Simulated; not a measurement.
PtSe2 on PtSe2 (PtSe2 octahedral (1T); facing Se atop Se, which symmetry holds and which is mostly a maximum against sliding), space group P-6m2.

```
CELL_PARAMETERS angstrom
      3.70673     0.00000     0.00000
     -1.85337     3.21013     0.00000
      0.00000     0.00000    26.34000
ATOMIC_POSITIONS crystal
  Se 0.66667 0.33333 0.33123
  Pt 0.00000 0.00000 0.38160
  Se 0.33333 0.66667 0.43178
  Se 0.33333 0.66667 0.56822
  Pt 0.00000 0.00000 0.61840
  Se 0.66667 0.33333 0.66877
```

The numbers are results of PBE+D3(BJ) (plane waves to 420 eV, PAW), not measurements. Scalar-relativistic, without spin–orbit coupling; PBE gaps are too small against experiment. Its k-point mesh 9×9×1, Fermi–Dirac width 0.01 eV. A dipole correction is on.

### Question
List the levels next to the gap at Γ of this cell's own (folded) zone, from the top of the valence band (the table ends after a fixed count of bands, which can cut a degenerate set).

### Answer
| band | E − E_v (eV) |
|---|---|
| v4 | -0.363 |
| v3 | -0.363 |
| v2 | -0.297 |
| v1 | -0.297 |
| c1 | 2.585 |
| c2 | 2.585 |
| c3 | 2.690 |
| c4 | 2.690 |
